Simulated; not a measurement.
Structure of molten selenium (Se$_{64}$) (periodic cell): The frame is taken from the liquid, at a set temperature of 800 K (mean kinetic temperature of the stretch 785 K), run with the CHGNet potential and a short-range wall. The volume is set by the preparation, not predicted. It is a model cell: composition and starting density were chosen by hand, and all elements were melted together. Levels lie close to the Fermi energy in this frame, and no moments were tried. The stretch lasted under a few ps.

```xyz
64
Lattice="12.3727 0.0000 0.0000 0.0000 12.3727 0.0000 0.0000 0.0000 12.3727" Properties=species:S:1:pos:R:3 pbc="T T T"
Se     2.9469    10.9857     7.9481
Se     6.1994     9.3892     3.6866
Se    11.6232     6.2944     4.5683
Se     4.0945     4.2384     5.7283
Se     2.0606     4.1642     2.1327
Se     5.4273     3.4520     8.6898
Se     0.9038     2.3137    10.4723
Se     1.6190     8.9816     6.2352
Se     2.5585     7.9316     1.3171
Se    10.7650     0.4147     8.4438
Se     6.4570     2.6379     4.7304
Se    12.2576     6.2977     7.8328
Se    12.3030    11.9315    11.3301
Se     5.8669     6.8377     4.2383
Se     8.3209     3.5240     9.2173
Se     6.2558     4.6507    10.6177
Se     8.2237     7.0545     8.1018
Se     4.1831     0.4359     8.7416
Se     7.8222    12.3010     6.8764
Se    10.3527    10.6461    10.7954
Se     3.7221     7.7829     6.4384
Se     6.7486    11.6931     0.0333
Se     8.3176     1.3956    10.2613
Se     9.2046    10.4430     2.9605
Se     9.0822     0.5416     4.6756
Se    10.3624     2.3630    10.2442
Se    10.7575     7.1365     1.4179
Se     0.1272     8.8406     7.9829
Se     3.4554     6.6074    11.7715
Se     6.8942    10.5640    10.3434
Se     2.3243    11.8422     3.7687
Se     3.2893     0.1370     6.4375
Se     7.5888    12.0651     3.0178
Se     0.3720     2.9416     1.1335
Se    10.6847     3.4439     2.8996
Se    11.2065     6.8912     9.7350
Se    10.1657     2.1148     6.9327
Se     8.1712     4.6894     2.1652
Se     9.6618     4.6205     4.7733
Se    10.8954     4.7321     0.6622
Se     1.3376     6.5195    11.3702
Se     9.8054    12.2848     1.4662
Se     8.9425     8.2903     9.8667
Se     0.7697    10.5187     9.7224
Se     7.3799     4.1773     6.1956
Se    11.3444     9.2167     0.1387
Se     2.2480     6.0554     5.7574
Se     5.5856     2.2524    10.9704
Se     8.2787     6.4293     0.7024
Se     7.7428    10.2387     5.8642
Se     4.7807     9.0932    10.5852
Se     9.1876     7.0692     4.6292
Se     4.7621     0.6244     0.9127
Se     0.2360     2.1043     5.9976
Se     2.7186    10.1692     1.0613
Se     4.2601     6.0476     2.7868
Se     2.9729     1.3426    11.7575
Se     0.1753     0.7167     4.1792
Se     3.2733     4.1418     7.9272
Se     4.9380     3.4363     2.8490
Se     1.0942    10.2475     2.7610
Se     3.0150     2.2720     3.1985
Se     2.7572     3.6141    10.7555
Se     6.0088     9.4742     1.1315
```

Method: PBE-D3(BJ), scalar-relativistic without spin-orbit coupling, PAW (unnamed code default set, large-core Se) (plane waves to 420 eV). Sampling: one k-point at (1/4, 1/4, 1/4); Fermi-Dirac width 0.1 eV; no spin polarisation. One k-point is coarse where levels lie close to the Fermi energy, as here: forces can move by some tenths of an eV/Å on a denser mesh.

### Question
What static pressure (without the ions' kinetic part) does the frame have on this sampling and cutoff?

### Answer
2.06 GPa

### Question
List the forces that the calculation returns.

### Answer

| atom | Fx | Fy | Fz |
|---|---|---|---|
| Se1 | -0.23 | -2.66 | 2.00 |
| Se2 | -0.18 | 0.13 | -0.14 |
| Se3 | -0.43 | 0.54 | -0.01 |
| Se4 | -0.57 | 0.69 | -0.40 |
| Se5 | -0.58 | 0.96 | -0.03 |
| Se6 | 0.23 | -0.19 | -0.81 |
| Se7 | -1.01 | -0.23 | -0.80 |
| Se8 | 0.46 | 0.83 | -1.34 |
| Se9 | 0.38 | -1.22 | 0.52 |
| Se10 | 0.24 | 0.16 | 0.13 |
| Se11 | 0.05 | -0.52 | 0.04 |
| Se12 | -0.17 | -0.10 | -0.66 |
| Se13 | -0.67 | 1.24 | 1.30 |
| Se14 | 0.14 | 0.33 | 0.45 |
| Se15 | 0.88 | 0.72 | -0.30 |
| Se16 | 0.02 | 0.65 | 0.35 |
| Se17 | -0.65 | -0.21 | -0.43 |
| Se18 | 0.42 | 0.62 | 0.50 |
| Se19 | 0.10 | -0.13 | -0.87 |
| Se20 | -0.62 | 0.61 | -0.24 |
| Se21 | -0.09 | 0.14 | 0.05 |
| Se22 | -0.03 | -0.37 | 0.31 |
| Se23 | -2.39 | -1.08 | 0.57 |
| Se24 | 0.90 | -0.86 | -1.28 |
| Se25 | 0.20 | 1.99 | 1.26 |
| Se26 | 2.50 | 0.63 | 0.28 |
| Se27 | -0.15 | 0.78 | -0.03 |
| Se28 | -0.56 | -0.95 | -0.29 |
| Se29 | 2.72 | 0.90 | 0.51 |
| Se30 | -0.90 | -0.56 | -0.49 |
| Se31 | 1.04 | 0.56 | 1.31 |
| Se32 | 0.52 | 2.17 | -2.41 |
| Se33 | -1.31 | 0.21 | 0.27 |
| Se34 | -0.72 | -0.72 | -0.42 |
| Se35 | 0.28 | -1.01 | -0.96 |
| Se36 | -0.46 | -0.22 | 2.02 |
| Se37 | 0.40 | -0.18 | -0.27 |
| Se38 | -1.51 | 0.15 | -0.19 |
| Se39 | -0.20 | 0.64 | 1.08 |
| Se40 | 1.17 | -0.22 | -0.30 |
| Se41 | -2.88 | -0.89 | -0.95 |
| Se42 | 0.78 | -0.22 | 0.01 |
| Se43 | 0.17 | -0.59 | -0.13 |
| Se44 | 1.50 | -0.61 | -0.50 |
| Se45 | 0.07 | 0.12 | -0.05 |
| Se46 | 0.04 | -0.84 | 0.63 |
| Se47 | 0.45 | -0.60 | -0.36 |
| Se48 | 0.17 | -0.21 | 0.71 |
| Se49 | -0.18 | -0.24 | -0.09 |
| Se50 | -0.44 | -0.96 | 0.51 |
| Se51 | 0.69 | 0.28 | 0.19 |
| Se52 | 0.69 | -0.04 | 0.17 |
| Se53 | 0.13 | 0.23 | 0.03 |
| Se54 | -0.02 | 0.34 | 0.09 |
| Se55 | 0.75 | 1.08 | -0.82 |
| Se56 | 0.13 | 0.62 | -0.30 |
| Se57 | -0.20 | -0.67 | 0.42 |
| Se58 | -0.38 | 0.37 | -0.44 |
| Se59 | -0.52 | -0.20 | 0.77 |
| Se60 | 2.00 | 0.14 | -0.69 |
| Se61 | -1.48 | -0.98 | -0.45 |
| Se62 | -0.77 | -0.75 | 0.28 |
| Se63 | 0.01 | 0.70 | 0.57 |
| Se64 | 0.05 | -0.28 | 0.08 |
(forces in eV/Å)
